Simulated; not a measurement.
A computed series for WSi2: point defects

The parent structure is a 15-atom supercell of WSi$_{2}$ (space group I4/mmm, No. 139; a = 3.2026 Å, c = 7.8157 Å) at its relaxed geometry.

One neutral defect a cell, atoms relaxed at fixed cell.

Computed with PBEsol, PAW, 420 eV (no spin-orbit coupling).

Before the change:

```
Item        Value
--------  -------
Pressure  0.0 GPa
```

Problem. The aim is a pressure between -3.7 GPa and -3.0 GPa. Which of these changes reaches it?
A. W vacancy
B. W interstitial (started 1.73 Å from the nearest host atom)
C. Si interstitial (started 1.73 Å from the nearest host atom)

Solution. A, W vacancy. It gives -3.3 GPa; Si interstitial (started 1.73 Å from the nearest host atom) gives 25.1 GPa; W interstitial (started 1.73 Å from the nearest host atom) gives 34.0 GPa. Changes not listed may reach it too

The cell is small, so the values are those of an ordered compound at a high defect concentration; dilute-limit values will differ. All final runs are without spin polarisation.
